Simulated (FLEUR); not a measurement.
Worked example: self-consistent single point of Yb (Fm-3m, 1 atom in the cell) in FLEUR.

Computed with PBE, all-electron FLAPW (FLEUR), scalar-relativistic valence with spin-orbit coupling in second variation run with FLEUR.

```yaml
crystal:
  lattice:
    - [0.00000, 2.72463, 2.72463]
    - [2.72463, 0.00000, 2.72463]
    - [2.72463, 2.72463, 0.00000]
  atoms:
    - { symbol: Yb, position: [0.00000, 0.00000, 0.00000] }
```

Reference input (self-consistent single point, DFT, PBE, all-electron FLAPW (FLEUR), scalar-relativistic valence): Kmax = 3.8 1/bohr; GmaxXC = 15.2 1/bohr; xcFunctional = pbe; jspins = 1; l_soc = F; mode = hist; fermiSmearingEnergy = 0.00367493 Htr; mesh (inpgen div1-3) = 10 10 10; inpgen gamma flag = true; Gmax = 15.2 1/bohr; numbands = 0; maxIterBroyd = 40. This run's input differs from it in these lines:

```diff
@@ -14,2 +14,3 @@
 &kpt div1=10 div2=10 div3=10 gamma=t /
+&soc 0.0 0.0 /
 &end /
@@ -27,5 +28,5 @@
       <magnetism jspins="1"/>
-      <soc l_soc="F" theta="0.0" phi="0.0" spav="F"/>
+      <soc l_soc="T" theta="0.0" phi="0.0" spav="F"/>
       <expertModes spex="0" secvar="F"/>
-      <geometryOptimization l_f="T" forcealpha="1.0" forcemix="BFGS" epsdisp="0.00001" epsforce="0.00001"/>
+      <geometryOptimization l_f="F" forcealpha="1.0" forcemix="BFGS" epsdisp="0.00001" epsforce="0.00001"/>
       <ldaU l_linMix="F" mixParam="0.05" spinf="1.0"/>
```

The program printed (abridged):

```
 Iteration:     1   Distance:      92.30762641 me/bohr^3
 Iteration:     2   Distance:      19.10533457 me/bohr^3
 Iteration:     3   Distance:      14.88590294 me/bohr^3
 Iteration:     4   Distance:      26.83947911 me/bohr^3
 Iteration:     5   Distance:       8.95783939 me/bohr^3
   [... 71 lines left out ...]
 Iteration:    77   Distance:       0.00001547 me/bohr^3
 Iteration:    78   Distance:       0.00001547 me/bohr^3
 Iteration:    79   Distance:       0.00001547 me/bohr^3
 Iteration:    80   Distance:       0.00002140 me/bohr^3
 Run finished successfully
 Stop message:
   all done

[file out, last iteration]
             iter=     80
[...]
          total density-effective poten   -2.4251082059E+04
          total charge density-energy d   -2.9462476753E+02
 Updated energy parameters for spin:           1
[...]
 fermi energy and band-weighting factors:
   [... 7 lines left out ...]

[...]
FERMIE:
   [... lines left out ...]
          first approx. to ef    (T=0)  :   0.195904 htr   (energy of the highest occ. eigenvalue)
FERHIS:  Fermi-Energy by histogram:
          bandgap                     :   0.000032 htr
          charge neutrality (T=0)     :   0.000000    (zero if the highest occ. eigenvalue is "entirely" occupied)
     EF_NEWTON:  Adjust Fermi-Energy by Newton-Method.
 Direct bandgap for spin            1 :    1.1125340422066088E-002  Htr
   [... lines left out ...]
          density-effective potential i   -24251.0820594187
          charge density-ex.-corr.energ     -294.6247675332
 ---->    total energy=                   -14075.9473631911 htr
 ---->    (input%tkb*entropy) TS=              0.0041843095 htr
 ---->    free energy=                    -14075.9515475006 htr
      extrapolation for T->0
 ---->    total electron energy=          -14075.9494553459 htr
 ***** TOTAL FORCES ON ATOMS *****
 TOTAL FORCE FOR ATOM TYPE=  1  X=  0.000   Y=  0.000   Z=  0.000
                       FX_TOT= 0.000000 FY_TOT= 0.000000 FZ_TOT= 0.000000
No new postions, force convergence required= 0.00001; max force distance= 0.00000
---->    distance of charge densities for spin  1                 it=   80:     0.000021 me/bohr**3
GENERALIZED ANDERSON MIXING: alpha=   0.05000 History-length=1
     ******* it= 80  is completed********
```

The run ended unconverged after 80 iterations. 

The starting cell comes from a database of computed structures (which also holds hypothetical and non-ambient phases and stackings), without a prior relaxation at this level. Values depend on the basis (sphere radii, cutoffs, local orbitals), which need not be converged.

Cost on one core of a shared machine: roughly 6 min.
